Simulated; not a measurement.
Structure of amorphous Ge$_{15}$Te$_{60}$ (periodic cell):

```xyz
75
Lattice="13.0315 -0.3695 1.1343 -0.3695 12.9713 -0.2407 1.1343 -0.2407 13.0991" Properties=species:S:1:pos:R:3 pbc="T T T"
Ge     3.2270     5.3708     9.6529
Ge     5.3572     1.3249     3.3264
Ge     3.0165     8.6750     3.8088
Ge     0.7452     9.5016     9.4508
Ge     4.1418     5.5187     2.0193
Ge     7.8072    11.4119    12.6711
Ge     9.6401     2.7802    11.2483
Ge     6.2631     7.1400     4.4647
Ge    10.9318     6.7068    11.2151
Ge    10.5866    11.9796     7.3702
Ge    -0.2245    11.9226     0.2773
Ge     1.3510     6.0024     5.6899
Ge     6.2189     5.6927    11.8327
Ge    10.2080     4.5513     7.4660
Ge     4.7181     1.7986     9.3909
Te     8.2192     1.3476     3.7016
Te     8.0628    11.1475     3.3259
Te     1.4728     8.9341     6.5409
Te    10.2677    10.1641    13.3565
Te     3.9762    12.3282    12.3936
Te     9.6116     0.8950    13.5368
Te     6.8970     8.3231    12.0474
Te     6.5668     8.4783     9.1524
Te    11.1641    10.9717     3.7831
Te     1.6963     6.4153     2.9417
Te    12.5363     0.2746    13.3617
Te     8.8224     7.9363     3.6897
Te     7.7048     4.9580     6.4487
Te     1.4182     1.5739     7.0113
Te     3.4427     8.4944     9.6848
Te     3.6567     8.9966    12.5395
Te     0.4175     3.3565     5.0361
Te     4.0633     2.4054    12.2919
Te    13.6522     4.5403    13.7409
Te    10.1715     7.2406    13.7162
Te    11.2434     1.1542     4.1705
Te     2.6863     0.2470     2.9207
Te     2.8422    11.6654     6.4291
Te    10.8468     4.2475    13.4950
Te     5.9437     4.9228     9.3142
Te     3.9574    11.9550     9.4925
Te     7.5603     1.5510     6.6818
Te     4.5601     7.9134     6.5103
Te    11.5625     4.4922     3.9827
Te     3.6665     5.5929    12.6581
Te     5.4223    11.5285     2.0860
Te     7.4758     1.6118     9.9967
Te     0.1746     2.1788     0.9518
Te     0.9923    12.3304     9.3771
Te     4.4759     1.5058     6.4796
Te     9.1446     5.2787     9.8805
Te    11.5562     6.5839     6.1602
Te     5.5069     4.4537     4.0862
Te     6.5868     4.7290     0.5623
Te     8.6461     4.5490     3.6610
Te     5.1434    10.7141     5.2786
Te    10.7832    12.2879    10.0784
Te    12.0562     2.1403    10.3807
Te    13.6584     8.5523    13.5799
Te     2.4095     3.2139     2.9183
Te     5.2148     8.1225     2.1602
Te     7.8744    11.3948     6.6670
Te     8.4058     8.3271     6.8054
Te     3.7176     5.0254     6.8968
Te    10.5271     1.8050     7.3824
Te    12.9889    12.2114     5.9346
Te    13.6532     6.2468    11.1914
Te    10.6550     9.2865    10.4743
Te     1.6105    10.3289     2.2962
Te     5.5182     1.9322     0.5339
Te     2.1318     2.6729     9.9994
Te    12.8087     4.6806     8.9832
Te    11.4419     9.2535     7.4455
Te    11.8663     7.9495     3.5971
Te     7.2201    11.5483     9.6499
```

All values below come from PBE-D3(BJ), scalar-relativistic without spin-orbit coupling, PAW (unnamed code default set, large-core Te) (plane waves to 420 eV).

Preparation: random packing, a CHGNet melt and quench, and a DFT relaxation. The hot cell started wider than the set density and was brought back towards it in steps. It is the lowest in DFT energy of 4 quenches. It is a model cell: composition and starting density were chosen by hand, and all elements were melted together. The geometry includes D3(BJ) dispersion. Its density started from a set value of 5.80 and ended at 6.62 g/cm³. Cooling (nominally 42 K/ps over its main leg) ran many orders faster than in experiment, which tends to leave more defects and strain. One small periodic cell is one sample of the glass; other quenches scatter about these values. Volume and shape were free in the relaxation. Stress components on the final sampling reach 1.9 GPa. On a 2×2×2 Γ-centred mesh force components of up to 0.46 eV/Å stay, since the relaxation ran on the zone centre alone.

Neighbours within Ge-Ge 2.85 Å, Ge-Te 3.18 Å, Te-Te 3.31 Å count as bonded.

Problem. Give the coordination numbers, mean bond lengths and angles.

Solution. 
```json
{
 "Mean coordination of Ge": "4.80 (7 with 4, 4 with 5, 4 with 6)",
 "Mean coordination of Te": "4.07 (1 with 2, 12 with 3, 32 with 4, 12 with 5, 3 with 6)",
 "Mean Te-Te bond": "3.089 Å (spread 0.132 Å, 86 counted)",
 "Mean Ge-Te bond": "2.864 Å (spread 0.133 Å, 72 counted)",
 "Bond angle at Ge": "mean 105.2°, spread 26.9°",
 "Bond angle at Te": "mean 105.8°, spread 30.3°"
}
```
